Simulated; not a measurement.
Step 2 of the relaxation of Hf interstitial in monoclinic HfO2, charge +2: positions (Å) and forces (eV/Å). These are PBE, PAW (plane waves to 420 eV) values and carry that method's errors. 2×2×2 shifted k-points, no spin polarisation. The relaxation began from the geometry relaxed at the charge before, with small random moves. Other starts of this defect can end lower.

```
97
Lattice="10.3230 0.0000 0.0034 0.0000 10.4240 0.0000 -1.8001 0.0000 10.5525" Properties=species:S:1:pos:R:3:forces:R:3 pbc="T T T"
Hf     1.2583     0.0964     1.1205   -0.1073   -0.2973    0.2095
Hf     0.7920     2.3591     3.7215   -0.1000    0.0004    0.3247
Hf     3.5500     2.8292     1.5194    0.1711   -0.0788    0.1450
Hf     3.0891     5.0612     4.2362    0.1362   -0.0192    0.1110
O     -0.3985     0.8669     4.4386   -0.0464   -0.0503    0.1420
O     -0.1258     1.5769     1.8967    0.1430   -0.2199   -0.1978
O      1.4939     3.8971     5.0285   -0.0739   -0.0394    0.0844
O      1.6808     3.7381     2.1842   -0.1338   -0.1432   -0.1009
O      2.3327     1.1953     2.7672    0.1045    0.0754   -0.5175
O      2.7075     1.4985     0.0695   -0.1471   -0.4051   -0.0891
O      4.1080     3.4807     3.4486   -0.0047    0.0490   -0.0702
O      4.6605     4.3358     0.7932   -0.0293    0.0557   -0.0656
Hf     0.3871     0.1600     6.3048    0.0599   -0.2366   -0.3746
Hf     0.1307     2.3669     8.6230   -0.3634    0.2143    1.0015
Hf     2.6663     2.8195     6.7207    0.4153   -0.0084   -0.2952
Hf     2.1603     5.0029     9.4168    0.1298    0.0990    0.1526
O     -1.3625     0.9704     9.7839    0.2840    0.0675    0.0609
O     -0.8664     1.6606     6.9918    0.1602    0.0904    0.1921
O      0.5111     3.9473    10.2998    0.1985    0.5579   -0.0207
O      1.0814     3.9505     7.6453   -0.1047   -0.1980    0.2245
O      1.6556     1.1512     7.8825   -0.3054    0.2820    0.1496
O      1.9381     1.3472     5.3288   -0.0419    0.1453    0.2121
O      3.3436     3.5057     8.6888   -0.1336   -0.0793   -0.0328
O      3.8235     4.3553     6.0896    0.0045   -0.0052    0.0121
Hf     1.2683     5.5599     1.0852   -0.0495    0.4721   -0.1065
Hf     0.7807     7.5907     3.7453   -0.1030    0.0610   -0.0017
Hf     3.5183     8.0435     1.5530    0.0919    0.1183   -0.0406
Hf     3.0408    10.1749     4.1787   -0.0273    0.0792   -0.0240
O     -0.4196     6.1073     4.4944   -0.0310   -0.0728    0.0083
O      0.0280     6.9382     1.8647    0.1058   -0.0113    0.0297
O      1.4491     9.0810     5.1532   -0.0319   -0.0630   -0.0292
O      1.9120     9.0779     2.5374    0.0625   -0.0678    0.0670
O      2.3743     6.3911     2.7615   -0.0409   -0.0132   -0.1000
O      2.8411     6.6211     0.1113   -0.0612   -0.0228    0.0158
O      4.2609     8.7027     3.4486   -0.0330   -0.0100    0.0028
O      4.6634     9.5533     0.8068   -0.0714    0.0039    0.0108
Hf     0.3327     5.4584     6.3567    0.0241    0.2400   -0.1581
Hf    -0.1117     7.6195     8.9997    0.0590    0.1895   -0.0015
Hf     2.5870     8.0332     6.8334    0.0893    0.0580   -0.0100
Hf     2.1275    10.2127     9.4405    0.2431   -0.4254    0.1151
O     -1.3417     6.1640     9.7757   -0.0057   -0.2590   -0.0165
O     -0.8611     6.9363     7.1228    0.0500   -0.0809    0.0586
O      0.5244     9.1441    10.4329    0.1395   -0.0886   -0.1492
O      0.9889     9.1280     7.7896   -0.1220    0.0835    0.0540
O      1.4749     6.4690     8.0364   -0.0657   -0.0314   -0.0533
O      1.9350     6.5716     5.4013    0.0019   -0.0370   -0.0203
O      3.3148     8.7288     8.7391    0.0519   -0.0305   -0.0042
O      3.7727     9.5331     6.0994    0.0101    0.0089    0.0215
Hf     6.3868     0.2067     1.1089   -0.0067   -0.0398    0.1437
Hf     5.8832     2.3806     3.8137    0.1834    0.1369   -0.0365
Hf     8.4220     2.8217     1.6905   -0.2263    0.2333    0.4169
Hf     8.1864     4.9987     4.2359   -0.2005   -0.0529   -0.2555
O      4.7246     0.8877     4.5013    0.0093   -0.0451    0.0190
O      5.2019     1.7203     1.8701   -0.0101   -0.0753   -0.0178
O      6.5911     3.8612     5.2159    0.0089    0.0380    0.0558
O      6.9485     3.9736     2.5941   -0.3217    0.1903    0.1471
O      7.4769     1.2852     2.8197   -0.1858   -0.1118    0.0700
O      7.9544     1.3515     0.1595    0.2141    0.0902   -0.0568
O      9.3360     3.4890     3.4620    0.2444   -0.0705    0.1412
O      9.7176     4.3990     0.8670    0.1320   -0.0170   -0.0519
Hf     5.5024     0.2013     6.4063   -0.0453    0.0259   -0.1235
Hf     5.0505     2.3962     9.0507   -0.1318    0.1892   -0.1172
Hf     7.7221     2.8025     6.8419   -0.2860   -0.0344   -0.1319
Hf     7.2653     5.0386     9.4644   -0.2588    0.1799    0.0831
O      3.8218     0.9219     9.7770   -0.0433    0.0009   -0.0255
O      4.3654     1.7555     7.1010   -0.0362   -0.0276    0.0340
O      5.6643     3.8847    10.4915   -0.0395   -0.1791   -0.2525
O      6.1997     3.9673     7.8601    0.0259   -0.0491   -0.1029
O      6.6433     1.2802     8.0617    0.0535   -0.0490    0.1303
O      7.0667     1.3441     5.4328    0.0666    0.0173    0.0015
O      8.5339     3.4114     8.8645   -0.0049    0.2107    0.0683
O      8.9381     4.3209     6.1413    0.0478   -0.0664    0.0969
Hf     6.3841     5.4619     1.1157    0.3214   -0.2020   -0.0846
Hf     5.9904     7.6096     3.7615   -0.0064    0.0740    0.0003
Hf     8.6283     8.0360     1.5567    0.0125    0.0382   -0.0786
Hf     8.2002    10.2034     4.1955   -0.0789   -0.0575   -0.0841
O      4.7897     6.1319     4.5202   -0.0620   -0.0545   -0.0120
O      5.2041     6.9317     1.8622   -0.0210    0.0312    0.0384
O      6.6039     9.0879     5.1781    0.0583    0.0530    0.0451
O      7.0642     9.1698     2.5330   -0.0398    0.0174   -0.0119
O      7.5516     6.4767     2.7713   -0.0426    0.0076    0.0775
O      7.9978     6.5373     0.1166   -0.1926    0.3096    0.1666
O      9.3922     8.7064     3.4472    0.0394   -0.0251    0.0170
O      9.8617     9.4863     0.7864   -0.2472   -0.0824   -0.0302
Hf     5.5443     5.4594     6.4221    0.0548    0.0391    0.0782
Hf     5.0406     7.6245     9.0293    0.1319   -0.2018    0.0429
Hf     7.7578     8.0689     6.8367   -0.1089   -0.0532   -0.0063
Hf     7.2747    10.2241     9.4737    0.0610   -0.4553    0.0489
O      3.8469     6.1178     9.7703   -0.0139    0.0940   -0.0144
O      4.3043     6.9263     7.1432   -0.0695    0.0756    0.0336
O      5.6871     9.0987    10.4549    0.0156   -0.0009   -0.0079
O      6.1481     9.1597     7.8203    0.0074    0.1138    0.0176
O      6.6446     6.5037     8.0664    0.0048    0.0382   -0.1282
O      7.1115     6.5597     5.4339    0.0263   -0.0137   -0.0499
O      8.5100     8.7698     8.7129    0.0200   -0.0155   -0.0947
O      8.9665     9.5162     6.0536   -0.0263   -0.0290    0.0604
Hf     0.6262     2.7834     0.3391    0.4629   -0.1495   -1.1811
```

The cell's energy here lies 0.21 eV above the relaxed end, reached after 12 steps.
